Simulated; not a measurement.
SiC (zinc blende, 3C), {110} plane, cut in the gap of 1.55 Å between CSi and CSi layers, slip along <001>. One fault in a tilted cell, atoms relaxed along the normal alone, height held. The relaxation kept the symmetry of its start, so a lower minimum of less symmetry isn't excluded. Γ-centred 6×8×2 mesh, Fermi-Dirac smearing of 0.05 eV. On the geometry relaxed with PBE (plane waves, PAW), PBE's highest fault energy of the shifts 1/6, 1/3, 1/2 and 2/3 is 7.46 J/m². Spin-orbit coupling is left out.

### Question
What does r2SCAN give on the same geometry, and which way does PBE differ? What does the single point cost against one with a GGA (PBEsol)?

### Answer
7.92 J/m²: PBE lies below it by 6 %. The others differ from it by -8 % (LDA), -7 % (PBEsol). A single point costs roughly 2 times PBEsol's. r2SCAN is a yardstick, not the exact value, and runs at PBE's lattice, where the bulk stands at -7.5 GPa in LDA, -3.4 GPa in PBEsol, -3.6 GPa in r2SCAN.
